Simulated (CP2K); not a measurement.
Worked example: relaxation of the atoms of NiSi2 (fluorite type, Fm-3m, lowered to I4mm by the displaced atom at the start; 3 atoms in the cell) in CP2K.

Method: PBE, GPW, DZVP-MOLOPT-SR-GTH basis, GTH-PBE potentials (GTH_POTENTIALS) (CP2K).

The change in words: one atom moved by 0.15 angstrom; EPS_SCF: 1e-06 → 1e-07; EXTRAPOLATION: default → USE_GUESS; MAX_FORCE: default → 0.0019; RMS_FORCE: default → 0.0013. Reference geometry:
```xyz
3
Lattice="3.8140 0.0000 0.0000 1.9070 3.3030 0.0000 1.9070 1.1010 3.1141" Properties=species:S:1:pos:R:3 pbc="T T T"
Si     1.9070     1.1010     0.7785
Si     5.7210     3.3030     2.3356
Ni     0.0000     0.0000     0.0000
```

Reference input (self-consistent single point, DFT PBE, GPW, DZVP-MOLOPT-SR-GTH basis, GTH-PBE potentials (GTH_POTENTIALS)): CUTOFF = 600 Ry; REL_CUTOFF = 50 Ry; SMEAR/METHOD = GAUSSIAN; SIGMA = 0.1 eV; KPOINTS/SCHEME = MONKHORST-PACK 5 5 5; XC_FUNCTIONAL = PBE; Si/BASIS_SET = DZVP-MOLOPT-SR-GTH; Si/POTENTIAL = GTH-PBE-q4; Ni/BASIS_SET = DZVP-MOLOPT-SR-GTH; Ni/POTENTIAL = GTH-PBE-q18; METHOD = GPW; EPS_DEFAULT = 1e-11. This run's input differs from it in these lines:

```diff
@@ -2,3 +2,3 @@
   PROJECT run
-  RUN_TYPE ENERGY_FORCE
+  RUN_TYPE GEO_OPT
   PRINT_LEVEL LOW
@@ -14,2 +14,3 @@
       EPS_DEFAULT 1E-11
+      EXTRAPOLATION USE_GUESS
     &END QS
@@ -22,3 +23,3 @@
       SCF_GUESS ATOMIC
-      EPS_SCF 1E-6
+      EPS_SCF 1E-7
       MAX_SCF 100
@@ -72,3 +73,3 @@
       Si       0.75000000     0.75000000     0.75000000
-      Ni       0.00000000     0.00000000     0.00000000
+      Ni       0.02781000     0.02781000    -0.02781000
     &END COORD
@@ -90,2 +91,18 @@
 &END FORCE_EVAL
+&MOTION
+  &GEO_OPT
+    OPTIMIZER BFGS
+    MAX_ITER 60
+    MAX_FORCE 0.0019
+    RMS_FORCE 0.0013
+  &END GEO_OPT
+  &PRINT
+    &CELL ON
+    &END CELL
+    &RESTART OFF
+    &END RESTART
+    &RESTART_HISTORY OFF
+    &END RESTART_HISTORY
+  &END PRINT
+&END MOTION
```

Log, with long lists cut:

```
 SCF WAVEFUNCTION OPTIMIZATION

  Step     Update method      Time    Convergence         Total energy    Change
     1 NoMix/Diag. 0.30E+00      -     1.36648639      -177.9717178134 -1.78E+02
     2 Broy./Diag. 0.30E+00      -     0.22793748      -173.7079537876  4.26E+00
     3 Broy./Diag. 0.30E+00      -     0.09429958      -180.1402871251 -6.43E+00
     4 Broy./Diag. 0.30E+00      -     0.07419949      -176.9338572835  3.21E+00
     5 Broy./Diag. 0.30E+00      -     0.02883676      -178.0838193962 -1.15E+00
     6 Broy./Diag. 0.30E+00      -     0.00464928      -177.1514288862  9.32E-01
   [... 5 lines left out ...]
    12 Broy./Diag. 0.30E+00      -     0.00000193      -177.2096443829 -2.04E-04
    13 Broy./Diag. 0.30E+00      -     0.00000066      -177.2096597633 -1.54E-05
    14 Broy./Diag. 0.30E+00      -     0.00000032      -177.2096568684  2.89E-06
    15 Broy./Diag. 0.30E+00      -     0.00000008      -177.2096568062  6.22E-08
  *** SCF run converged in    15 steps ***

  Overlap energy of the core charge distribution:               0.00000000000255
  Self energy of the core charge distribution:               -281.65516352695784
  Core Hamiltonian energy:                                     77.42441213302496
  Hartree energy:                                              46.49443474493166
  Exchange-correlation energy:                                -19.47310400572944
  Smearing free energy correction:                             -0.00023615149937
  Fermi energy:                                                 0.40486357196936

  Total energy:                                              -177.20965680620290
  Total energy (extrapolated to sigma->0):                   -177.20953873045320

   [... lines left out ...]
  Fermi energy:                                                 0.40544764530482
  Total energy:                                              -177.21268227816483
  Fermi energy:                                                 0.40610112941627
  Total energy:                                              -177.21420458103464
 ***                    GEOMETRY OPTIMIZATION COMPLETED                      ***
   [... lines left out ...]
  Smearing free energy correction:                             -0.00021495860788
  Fermi energy:                                                 0.40610112941627

  Total energy:                                              -177.21420458103464
  Total energy (extrapolated to sigma->0):                   -177.21409710173069

 ENERGY| Total FORCE_EVAL ( QS ) energy [hartree]           -177.214204581034636
```

The run converged. 

Summary of the result:
Free energy E − TS: -4822.2442 eV
Fermi level (on the code's own zero): 11.05 eV
Pressure: 5.15 GPa
Largest force (vector length): 0.005 eV/Å
Relaxation steps: 7

The starting cell has typed, rounded lattice constants, without a prior relaxation at this level. Its lattice was rescaled by up to half a per cent. For this run, on top of that: one atom moved by 0.15 angstrom. Spin polarisation is off. Values carry the incompleteness of an atom-centred basis.

Cost on one core of a shared machine: roughly 7 min.
